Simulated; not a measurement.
The reference is Sr in the fcc (Cu type) structure (space group Fm-3m, No. 225; a = 5.9225 Å).

Perturbation: Cs takes the place of Sr on all its sites, then cell and atoms are relaxed.

Levels (PAW): PBEsol (420 eV, spin-orbit coupling left out); r2SCAN (500 eV, spin-orbit coupling left out).

The geometry is relaxed with PBEsol.

| Property | Result |
|---|---|
| PBEsol pressure | 0.0 GPa |

Problem. Predict the pressure from r2SCAN.

Solution. The pressure goes from zero to 0.3 GPa.

Single points use the geometry relaxed with PBEsol. Their cutoffs differ, which shifts pressures a little. Whether these cells are dynamically stable was not tested. The final runs are not spin-polarised. This is not the structure that Cs has at room temperature and ambient pressure.
